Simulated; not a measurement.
```xyz
32
Lattice="20.0000 0.0000 0.0000 0.0000 19.0000 0.0000 0.0000 0.0000 11.5484" Properties=species:S:1:pos:R:3 pbc="T T T"
In     7.1246     9.5000     3.6950
Sb     7.4087     9.5000     6.6183
In     8.6008     7.1016     7.5690
Sb     8.7519     7.3632    10.4887
In     8.6008    11.8984     7.5690
Sb     8.7519    11.6368    10.4887
In     9.9854     9.5000     0.4676
Sb     9.9860     9.5000     3.2476
In    11.4169     7.0222     3.6952
Sb    11.2742     7.2683     6.6185
In    11.4169    11.9778     3.6952
Sb    11.2742    11.7317     6.6185
In    12.7552     9.5000     7.5691
Sb    12.4528     9.5000    10.4887
H      6.4771    11.0548     3.2791
H      6.4771     7.9452     3.2791
H      5.8640     9.5000     7.3668
H      7.7446     5.6177     7.2781
H      7.1839     7.1745    11.1483
H      9.3728     5.9110    11.1482
H      7.7446    13.3823     7.2781
H      9.3728    13.0890    11.1482
H      7.1839    11.8255    11.1483
H     13.0873     7.2385     3.2797
H     10.3948     5.6836     3.2790
H     12.0466     5.9306     7.3669
H     10.3948    13.3164     3.2790
H     13.0873    11.7615     3.2797
H     12.0466    13.0694     7.3669
H     14.4685     9.5000     7.2782
H     13.4002    10.7636    11.1481
H     13.4002     8.2364    11.1481
```

The numbers are results of PBE (plane waves to 420 eV, PAW), not measurements. Mesh 1×1×4. No spin polarisation. One-dimensional cell, images about 11 Å apart. An idealised model, cut from the bulk lattice. Only distortions within the start's symmetry and period were free. Values not marked SOC lack spin–orbit coupling.

Q: Tabulate the two highest filled and two lowest empty levels along the axis, from the valence top.

A: 
| k (2π/c) | v2 (eV) | v1 (eV) | c1 (eV) | c2 (eV) |
|---|---|---|---|---|
| 0.000 | -0.21 | 0.00 | 2.45 | 3.10 |
| 0.042 | -0.21 | -0.01 | 2.45 | 3.09 |
| 0.083 | -0.21 | -0.02 | 2.44 | 3.06 |
| 0.125 | -0.20 | -0.05 | 2.44 | 3.02 |
| 0.167 | -0.19 | -0.09 | 2.44 | 2.98 |
| 0.208 | -0.18 | -0.14 | 2.44 | 2.96 |
| 0.250 | -0.17 | -0.17 | 2.44 | 2.93 |
| 0.292 | -0.16 | -0.16 | 2.45 | 2.91 |
| 0.333 | -0.15 | -0.15 | 2.45 | 2.89 |
| 0.375 | -0.14 | -0.14 | 2.45 | 2.88 |
| 0.417 | -0.13 | -0.13 | 2.45 | 2.87 |
| 0.458 | -0.13 | -0.13 | 2.46 | 2.86 |
| 0.500 | -0.13 | -0.13 | 2.46 | 2.86 |
